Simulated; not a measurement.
**One system, several functionals: AlN (wurtzite), pyramidal I {10-11} plane, cut in the gap of 0.51 Å between Al and N layers, slip along 1/3<11-23>**

Plane waves (420 eV; r2SCAN 500 eV), PAW. Every level runs on PBE's geometry and lattice, references too; where a level's own lattice differs, its energies carry a bias. One fault in a tilted cell, atoms relaxed along the normal alone, height held. The relaxation kept the symmetry of its start, so a lower minimum of less symmetry isn't excluded. Γ-centred 9×5×2 mesh, Fermi-Dirac smearing of 0.05 eV. Scalar-relativistic, no spin-orbit coupling.

```tsv
level	highest fault energy of the shifts 1/6, 1/3, 1/2 and 2/3 (J/m²)	pressure of the bulk reference at PBE's lattice (GPa)	cost of a single point against PBEsol's (rough)
LDA	?	?	1
PBEsol	?	-3.4	1
PBE	7.20	0.0	like PBEsol
r2SCAN	7.55	-4.6	3
```

Problem. Some entries are withheld; supply them.

Solution. 
- LDA, highest fault energy of the shifts 1/6, 1/3, 1/2 and 2/3 (J/m²): 6.95
- LDA, pressure of the bulk reference at PBE's lattice (GPa): -8.1
- PBEsol, highest fault energy of the shifts 1/6, 1/3, 1/2 and 2/3 (J/m²): 7.11
